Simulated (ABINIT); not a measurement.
ABINIT run on BiAu2 (Fd-3m, 6 atoms in the cell): self-consistent single point

Level of theory: PBEsol, norm-conserving pseudopotentials (PseudoDojo nc-sr-04 PBEsol standard) (plane waves; ABINIT 10.0.3).

Input as run:

```
# BiAu2, PseudoDojo nc-sr-04 PBEsol standard
pp_dirpath "./"
pseudos "Bi.upf, Au.upf"
acell 10.6028520150 10.6028520150 10.6028520150
rprim
         0.0000000000    0.7071067812    0.7071067812
         0.7071067812    0.0000000000    0.7071067812
         0.7071067812    0.7071067812   -0.0000000000
natom 6
ntypat 2
znucl 83 79
typat 1 1 2 2 2 2
xred
         0.0000000000    0.0000000000    0.0000000000
         0.2500000000    0.2500000000    0.2500000000
         0.6250000000    0.6250000000    0.6250000000
         0.1250000000    0.6250000000    0.6250000000
         0.6250000000    0.6250000000    0.1250000000
         0.6250000000    0.1250000000    0.6250000000
ecut 38
ixc -116133
occopt 3
tsmear 0.00183747
nband 66
kptopt 1
ngkpt 4 4 4
nshiftk 1
shiftk 0 0 0
nstep 50
tolvrs 1.0e-11
prtwf 0
prtden 0
enunit 1
```

Output, abridged:

```
 Symmetries : space group Fd -3 m (#227); Bravais cF (face-center cubic)

 -outvars: echo values of preprocessed input variables --------
            acell      1.0602852015E+01  1.0602852015E+01  1.0602852015E+01 Bohr
             ecut      3.80000000E+01 Hartree
           enunit           1
              ixc     -116133
         kptrlatt        4    0    0      0    4    0      0    0    4
          kptrlen      4.24114081E+01
            natom           6
            nband          66
            ngfft          60      60      60
             nkpt           8
            nstep          50
             nsym          48
           ntypat           2
           occopt           3
            rprim      0.0000000000E+00  7.0710678120E-01  7.0710678120E-01
                       7.0710678120E-01  0.0000000000E+00  7.0710678120E-01
                       7.0710678120E-01  7.0710678120E-01 -0.0000000000E+00
          spgroup         227
           tolvrs      1.00000000E-11
           tsmear      1.83747000E-03 Hartree
            typat      1  1  2  2  2  2
             xred      0.0000000000E+00  0.0000000000E+00  0.0000000000E+00
                       2.5000000000E-01  2.5000000000E-01  2.5000000000E-01
                       6.2500000000E-01  6.2500000000E-01  6.2500000000E-01
                       1.2500000000E-01  6.2500000000E-01  6.2500000000E-01
                       6.2500000000E-01  6.2500000000E-01  1.2500000000E-01
                       6.2500000000E-01  1.2500000000E-01  6.2500000000E-01
            znucl       83.00000   79.00000

== DATASET  1 ==================================================================

 Real(R)+Recip(G) space primitive vectors, cartesian coordinates (Bohr,Bohr^-1):
 R(1)=  0.0000000  7.4973486  7.4973486  G(1)= -0.0666902  0.0666902  0.0666902
 R(2)=  7.4973486  0.0000000  7.4973486  G(2)=  0.0666902 -0.0666902  0.0666902
 R(3)=  7.4973486  7.4973486  0.0000000  G(3)=  0.0666902  0.0666902 -0.0666902
 Unit cell volume ucvol=  8.4285546E+02 bohr^3
 Angles (23,13,12)=  6.00000000E+01  6.00000000E+01  6.00000000E+01 degrees

 getcut: wavevector=  0.0000  0.0000  0.0000  ngfft=  60  60  60
         ecut(hartree)=     38.000   => boxcut(ratio)=   2.03926

12 -116133 3 -1 1474                          pspcod,pspxc,lmax,lloc,mmax
     nproj     2     2     2     2

12 -116133 3 -1 1340                          pspcod,pspxc,lmax,lloc,mmax
     nproj     2     2     2     1

   2.27971791E+04                                ecore*ucvol(ha*bohr**3)

_setup2: Arith. and geom. avg. npw (full set) are    9430.797    9430.787

--- !BeginCycle
solver: {iscf: 7, nstep: 50, nline: 4, wfoptalg: 0, }
tolerances: {tolvrs: 1.00E-11, }
...

     iter   Etot(hartree)      deltaE(h)  residm     vres2
 ETOT  1  -752.37490130008    -7.524E+02 2.049E-01 1.082E+03
 ETOT  2  -752.88507807873    -5.102E-01 1.550E-02 1.562E+03
 ETOT  3  -753.06280947925    -1.777E-01 2.905E-03 4.347E+01
 ETOT  4  -753.06561154790    -2.802E-03 2.601E-03 5.873E+00
 ETOT  5  -753.06613342795    -5.219E-04 1.007E-03 6.465E-03
 ETOT  6  -753.06613397764    -5.497E-07 7.227E-04 2.779E-04
 ETOT  7  -753.06613400132    -2.367E-08 2.037E-04 4.052E-05
 ETOT  8  -753.06613400417    -2.850E-09 1.305E-04 1.014E-07
 ETOT  9  -753.06613400416     1.080E-11 5.447E-05 6.761E-09
 ETOT 10  -753.06613400425    -9.368E-11 5.493E-05 3.171E-11
 ETOT 11  -753.06613400421     4.275E-11 2.720E-05 8.764E-14

 At SCF step   11       vres2   =  8.76E-14 < tolvrs=  1.00E-11 =>converged.

 Cartesian components of stress tensor (hartree/bohr^3)
  sigma(1 1)= -5.75950665E-06  sigma(3 2)=  0.00000000E+00
  sigma(2 2)= -5.75950665E-06  sigma(3 1)=  0.00000000E+00
  sigma(3 3)= -5.75950665E-06  sigma(2 1)=  0.00000000E+00

 ----iterations are completed or convergence reached----

 reduced coordinates (array xred) for    6 atoms
       0.000000000000      0.000000000000      0.000000000000
       0.250000000000      0.250000000000      0.250000000000
       0.625000000000      0.625000000000      0.625000000000
       0.125000000000      0.625000000000      0.625000000000
       0.625000000000      0.625000000000      0.125000000000
       0.625000000000      0.125000000000      0.625000000000
 cartesian forces (eV/Angstrom) at end:
    1      0.00000000000000    -0.00000000000000    -0.00000000000000
    2     -0.00000000000000     0.00000000000000     0.00000000000000
    3      0.00000000000000     0.00000000000000    -0.00000000000000
    4      0.00000000000000     0.00000000000000    -0.00000000000000
    5      0.00000000000000     0.00000000000000    -0.00000000000000
    6      0.00000000000000     0.00000000000000    -0.00000000000000
 frms,max,avg= 1.2217483E-28 3.2703830E-28   0.000E+00  0.000E+00  0.000E+00 e/A
 length scales= 10.602852015000 10.602852015000 10.602852015000 bohr
              =  5.610787632391  5.610787632391  5.610787632391 angstroms
 Fermi (or HOMO) energy (eV) =  10.31163   Average Vxc (eV)= -12.68816
 Eigenvalues (   eV  ) for nkpt=   8  k points:
 kpt#   1, nband= 66, wtk=  0.01563, kpt=  0.0000  0.0000  0.0000 (reduced coord)
 -95.41939  -95.40702  -95.40702  -95.40702  -46.91165  -46.77807  -46.77807  -46.77807
 -46.73570  -46.73570  -46.64923  -46.64923  -46.64923  -46.63580  -46.63580  -46.63580
 -12.71296  -12.71296  -12.71296  -12.69489  -12.69489  -12.62310  -12.62310  -12.61576
   [... 6 lines left out ...]
 prteigrs : prtvol=0 or 1, do not print more k-points.

--- !EnergyTerms
comment             : Components of total free energy in Hartree
kinetic             :  2.48202304315576E+02
hartree             :  1.56846354949554E+02
xc                  : -1.43002924315553E+02
Ewald energy        : -5.12532715855674E+02
psp_core            :  2.70475548108688E+01
local_psp           : -5.08524651211100E+02
non_local_psp       : -2.11016845452886E+01
internal            : -7.53065761851616E+02
'-kT*entropy'       : -3.72152590204850E-04
total_energy        : -7.53066134004206E+02
total_energy_eV     : -2.04919716443547E+04
band_energy         : -6.72568571848347E+01
...

-Cartesian components of stress tensor (GPa)         [Pressure=  1.6945E-01 GPa]
- sigma(1 1)= -1.69450507E-01  sigma(3 2)=  0.00000000E+00
- sigma(2 2)= -1.69450507E-01  sigma(3 1)=  0.00000000E+00
- sigma(3 3)= -1.69450507E-01  sigma(2 1)=  0.00000000E+00

 Calculation completed.
```

The run converged in 11 iterations.

The starting cell comes from a database of published, mostly measured structures (it also holds non-ambient and calculated ones), without a prior relaxation at this level. Its lattice was rescaled by a random factor within 2.5 % of one.

Cost on one core of a shared machine: roughly 3 min.
